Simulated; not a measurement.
**A short convergence ladder for Se (Pm-3m, 1 atom in the cell)**

```
Se
1.0
    2.80213     0.00000     0.00000
    0.00000     2.80213     0.00000
    0.00000     0.00000     2.80213
Se
1
Cartesian
  0.00000   0.00000   0.00000
```

Base method: LDA (PW92), default PAW files made with PBE (plane waves).

Base settings: basis.ecutwfc = 420 eV; kpoints.mp_grid.grid = 12 12 12; hamiltonian.xc = lda; hamiltonian.pseudopotentials = {kind: paw} (the program's default PAW files); scf.occupations.method = gaussian; scf.occupations.width = 0.1 eV.

The count of work is k-points × plane waves × bands × iterations; it is no time. Core times come from one kind of shared machine, to one figure; runs under 30 s give none.

**The size of a vacancy's supercell**

On simple cubic Se (Pm-3m, 2 atoms in the cell), and larger cells. This is not the ambient phase of selenium, which is trigonal and built of helical chains, so the vacancy energies don't hold for ordinary selenium.

Steps: 2 x 1 x 1 supercell, one Se atom taken out, nothing relaxed; 2 x 2 x 1 supercell, one Se atom taken out, nothing relaxed; and so on, with the mesh thinned in proportion.

Only quantities that move along the ladder and can be compared are tabulated.

```csv
atoms,unrelaxed vacancy energy (eV),count of work / last,core time / last (rough)
2,0.431,0.063,–
4,0.749,0.15,–
8,0.962,0.17,–
12,0.914,0.59,0.4
18,1.088,1.1,0.8
27,1.297,1.0,1
```

Smallest size that holds the unrelaxed vacancy energy within 0.1 eV: not settled: the last two steps still differ by 0.21 eV, over half the tolerance, so the ladder does not show it.

On the base run: the starting cell comes from a database of computed structures (which also holds hypothetical and non-ambient phases and stackings), without a prior relaxation at this level. Its lattice was rescaled by up to half a per cent.

Left out of this page: 1 run of the series stopped by limits of time or memory.

Keys are those of the program.
